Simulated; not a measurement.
Some atoms of an NVE trajectory of MoSe2 (2H layers), cell Mo32Se64, started from the crystal [in the run: it stayed crystalline; mean temperature 1120 K (target 1170 K); density 6.83 g/cm³; under uneven stress (diagonal components 1.4 GPa apart)]; time step 3.0 fs, velocity Verlet. All values below come from PBE + D3(BJ), large-core Se (plane waves, PAW). On the run's last frame a denser k-mesh moved the forces by 0.040 eV/Å rms, the static pressure by -0.34 GPa and the free energy by -16 meV/atom, which is about how far such values are converged.

```
atom  mass (u)                 x y z (Å)                      v (Å/fs)                 F (eV/Å)
----  --------  ------------------------  ----------------------------  -----------------------
Se2     78.971  0.38449 1.94837 11.35362    0.001085 0.002499 0.004613    -1.1940 1.2713 0.3442
Se17    78.971   0.28096 9.82652 4.99604  0.002150 -0.000697 -0.000808  -1.3709 -0.5157 -0.5409
Se31    78.971   5.11722 4.73575 8.04538  -0.000941 -0.000651 0.005102     0.8635 0.7595 0.9347
Se80    78.971  10.15590 4.18890 1.35596  -0.001107 0.006514 -0.002734   -1.1278 -1.0407 1.5357
```

### Question
Give their positions one step later.

### Answer
x' = x + vΔt + FΔt²/(2m), with 1 eV/(Å·u) = 0.0096485 Å/fs².
| atom | x' y' z' (Å) |
|---|---|
| Se2 | 0.38709 1.95657 11.36765 |
| Se17 | 0.28666 9.82415 4.99332 |
| Se31 | 5.11488 4.73421 8.06120 |
| Se80 | 10.15195 4.20787 1.34860 |
